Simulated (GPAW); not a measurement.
A relaxation of cell and atoms of NaBr (Fm-3m, 2 atoms in the cell) with GPAW.

Computed with PBE, GPAW PAW datasets PBE (gpaw-data 1.0.1) (plane waves; GPAW 25.7.0).

```yaml
crystal:
  lattice:
    - [0.00000, 2.96450, 2.96450]
    - [2.96450, 0.00000, 2.96450]
    - [2.96450, 2.96450, 0.00000]
  atoms:
    - { symbol: Na, position: [0.00000, 0.00000, 0.00000] }
    - { symbol: Br, position: [0.50000, 0.50000, 0.50000] }
```

Reference input (self-consistent single point, DFT PBE, plane waves, GPAW PAW datasets PBE (gpaw-data 1.0.1)): mode = pw; ecut = 850 eV; xc = PBE; kpts = 5 5 5; mesh shift (steps) = 0 0 0; occupations.name = fermi-dirac; occupations.width = 0.01 eV; nbands = -8; convergence.forces = 0.001 eV/Å; convergence.bands = -6; symmetry.symmorphic = false; symmetry.tolerance = 0.0005. This run's input differs from it in these lines:

```diff
@@ -1,2 +1,4 @@
 from ase import Atoms
+from ase.filters import FrechetCellFilter
+from ase.optimize import BFGS
 from ase.units import GPa
@@ -17,3 +19,3 @@
             nbands=-8,
-            convergence={'forces': 0.001, 'bands': -6},
+            convergence={'forces': 0.001, 'density': 1e-05, 'bands': -6},
             symmetry={'symmorphic': False, 'tolerance': 0.0005},
@@ -23,2 +25,10 @@
 atoms.calc = calc
+
+target = FrechetCellFilter(atoms)
+
+opt = BFGS(target, logfile='-')
+converged = opt.run(fmax=0.03, steps=40)
+print('Relaxation converged:', converged)
+print('Cell:', atoms.cell.cellpar().round(4))
+print(atoms.get_scaled_positions().round(5))
```

Output, abridged:

```
     iter     time        total  log10-change:
                         energy   eigst   dens  force
iter:   1 --:--:--    -6.130980   +0.54
iter:   2 --:--:--    -6.123870   -0.59  -1.37
iter:   3 --:--:--    -6.094887   -1.96  -1.40
iter:   4 --:--:--    -6.102008   -3.29  -1.69
iter:   5 --:--:--    -6.104740   -3.49  -1.89
iter:   6 --:--:--    -6.104749c  -5.30  -3.05
iter:   7 --:--:--    -6.104768c  -5.89  -3.04
iter:   8 --:--:--    -6.104810c  -5.62  -3.26
iter:   9 --:--:--    -6.104809c  -7.46c -3.79
iter:  10 --:--:--    -6.104805c  -6.95  -3.82
iter:  11 --:--:--    -6.104805c  -7.62c -4.13
iter:  12 --:--:--    -6.104805c  -7.93c -4.27
iter:  13 --:--:--    -6.104805c  -9.45c -4.20
iter:  14 --:--:--    -6.104805c  -7.92c -4.23
iter:  15 --:--:--    -6.104805c  -8.36c -4.37
   [... 2 lines left out ...]
iter:  18 --:--:--    -6.104805c  -8.55c -4.58
iter:  19 --:--:--    -6.104805c  -9.77c -4.84
iter:  20 --:--:--    -6.104805c  -9.40c -4.89
iter:  21 --:--:--    -6.104805c  -9.75c -4.99
iter:  22 --:--:--    -6.104805c  -9.83c -5.14c
iter:  23 --:--:--    -6.104805c -10.76c -5.22c -23.44c
Converged after 23 iterations.

Dipole moment: (-0.000000, -0.000000, -0.000000) |e|*Ang

Energy contributions relative to reference atoms: (reference = -75320.858227)

Kinetic:        +10.073336
Potential:       -9.796578
External:        +0.000000
XC:              -6.347439
Entropy (-ST):   -0.000000
Local:           -0.034124
SIC:             +0.000000
--------------------------
Free energy:     -6.104805
Extrapolated:    -6.104805

Showing only first 2 kpts
 Kpt  Band  Eigenvalues  Occupancy
  0     5     -0.12528    2.00000
  0     6     -0.12528    2.00000
  0     7      4.10628    0.00000
  0     8      9.74343    0.00000

  1     5     -0.38690    2.00000
  1     6     -0.38690    2.00000
  1     7      5.64713    0.00000
  1     8      8.24573    0.00000

Fermi level: 1.58716

Gap: 4.232 eV
Transition (v -> c):
   [... lines left out ...]
Occupation numbers: Fermi-Dirac:
Atomic positions and initial magnetic moments
Free energy:     -6.106335
Fermi level: 1.55448
Gap: 4.219 eV
Occupation numbers: Fermi-Dirac:
Atomic positions and initial magnetic moments
Free energy:     -6.114970
Fermi level: 1.20370
Gap: 4.085 eV
   [... lines left out ...]
    -0.000000    -0.000521    -0.000000
    -0.000000    -0.000000    -0.000521

Forces in eV/Ang:
  0 Na   -0.00000    0.00000    0.00000
  1 Br   -0.00000   -0.00000    0.00000

BFGS:    2 --:--:--       -6.114970        0.014262
Relaxation converged: True
Cell: [ 4.2628  4.2628  4.2628 60.     60.     60.    ]
[[0.  0.  0. ]
 [0.5 0.5 0.5]]
Energy (eV): -6.11497
Stress (GPa, Voigt): [-0.0834 -0.0834 -0.0834 -0.     -0.     -0.    ]
```

The run converged. GPAW prints stress with tension positive. 

Summary of the result:
- Free energy E − TS (from the program's reference atoms) = -6.1150 eV
- Top of the valence band (on the code's own zero) = -0.43 eV
- Gap on the k-point mesh = 4.09 eV
- Pressure = 0.08 GPa
- Final cell = a = b = c = 4.2628 Å, α = β = γ = 60.00°
- Final volume per atom = 27.39 Å³
- Relaxation steps = 2

The starting cell comes from a database of computed structures (which also holds hypothetical and non-ambient phases and stackings), without a prior relaxation at this level. Its lattice was rescaled by a random factor within 2.5 % of one. The relaxation keeps the symmetry of its start, so its end need not be a minimum.

Cost on one core of a shared machine: roughly 50 s.
